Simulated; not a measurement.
```yaml
crystal:
  lattice:
    - [3.31285, 0.00000, 0.00000]
    - [-1.65642, 2.86901, 0.00000]
    - [0.00000, 0.00000, 24.49000]
  atoms:
    - { symbol: S, position: [0.66667, 0.33333, 0.37683] }
    - { symbol: Ta, position: [0.33333, 0.66667, 0.44070] }
    - { symbol: S, position: [0.66667, 0.33333, 0.50439] }
    - { symbol: Zn, position: [0.66667, 0.33333, 0.61639] }
    - { symbol: O, position: [0.00000, 0.00000, 0.62150] }
```

These are PBE+D3(BJ) (plane waves to 420 eV, PAW) values and carry that method's errors. Scalar-relativistic, without spin–orbit coupling; the runs are not spin-polarised. Its k-point mesh 15×15×1, Fermi–Dirac width 0.05 eV. A dipole correction is on.

Problem. Name the layers and their stacking, and give its binding and band alignment.

Solution. ZnO-ML (1×1) on TaS2 (1×1), started at parallel, shifted by (1/3,2/3) (TaS2 trigonal-prismatic (1H); facing Zn atop S, held by symmetry; ZnO-ML a predicted or substrate-bound sheet, here free; layers strained to one cell).
- step of the vacuum level across the stack (top less bottom) = -0.02 eV
- in-plane strain of ZnO-ML against the same sheet relaxed alone = +1.3 %
- interaction energy of the frozen layers = -35.2 meV/Å²
- interaction energy without the D3 term at this geometry = -5.5 meV/Å²
- work functions of the lower and upper faces = 5.92 and 5.89 eV
- electron and hole barriers of ZnO-ML, by shifting the isolated sheet's edges rigidly with the potential inside it = 1.72 and -0.09 eV
- work function of the TaS2 layer alone, frozen as in the stack, on the side that would face ZnO-ML = 5.91 eV
- electron barrier by the Schottky–Mott rule, from the layers frozen as in the stack = 2.58 eV
